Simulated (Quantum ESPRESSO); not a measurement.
# A series of runs on NiSi₂ (P1, 3 atoms in the cell)

```
NiSi2
1.0
    0.00000     2.70500     2.70500
    2.70500     0.00000     2.70500
    2.70500     2.70500     0.00000
Si Ni
2 1
Direct
  0.24518   0.25680   0.24752
  0.75320   0.74833   0.74588
  0.00161   0.99487   0.00660
```

Base run A: PBE, PSlibrary PAW (PBE) pseudopotentials in Quantum ESPRESSO, self-consistent single point.

Its settings: ecutwfc = 50 Ry; ecutrho = 300 Ry; occupations = smearing; smearing = mp; degauss = 0.0073499 Ry; potentials = {Si: Si.pbe-n-kjpaw_psl.1.0.0.UPF, Ni: Ni.pbe-n-kjpaw_psl.1.0.0.UPF}; K_POINTS = automatic 7 7 7 0 0 0; conv_thr = 1e-09 Ry.

The starting cell has typed, rounded lattice constants, without a prior relaxation at this level. Its atoms were displaced at random from the sites of space group no. 225. Spin polarisation is off.

ΔF is the free energy per atom less that of run A. The supercells repeat the same crystal, so with converged k-meshes all runs would agree. The differences come from the k-point sampling, which rounding up leaves unlike that of run A, and not from the cell's size. 

| run | change | ΔF (meV/atom) | pressure (GPa) | largest force (eV/Å) | k-points | valence electrons |
|---|---|---|---|---|---|---|
| A | base | 0.00 | 2.50 | 0.392 | 172 | 18 |
| B | 2 x 1 x 1 supercell, mesh divided and rounded up; K_POINTS: automatic 7 7 7 0 0 0 → automatic 4 7 7 0 0 0 | 1.71 | 2.37 | 0.394 | 255 | 36 |
| C | 1 x 2 x 1 supercell, mesh divided and rounded up; K_POINTS: automatic 7 7 7 0 0 0 → automatic 7 4 7 0 0 0 | 1.70 | 2.37 | 0.393 | 255 | 36 |
| D | 1 x 1 x 2 supercell, mesh divided and rounded up; K_POINTS: automatic 7 7 7 0 0 0 → automatic 7 7 4 0 0 0 | 1.69 | 2.40 | 0.393 | 255 | 36 |

Run C against A: The free energy goes up by 1.7 meV/atom, the pressure goes from 2.50 to 2.37 GPa and the largest force hardly changes (0.392 to 0.393 eV/Å).

Run D against A: The free energy goes up by 1.7 meV/atom, the pressure goes from 2.50 to 2.40 GPa and the largest force moves little (0.392 to 0.393 eV/Å).

Run B against A: The free energy goes up by 1.7 meV/atom, the pressure goes from 2.50 to 2.37 GPa and the largest force hardly changes (0.392 to 0.394 eV/Å).
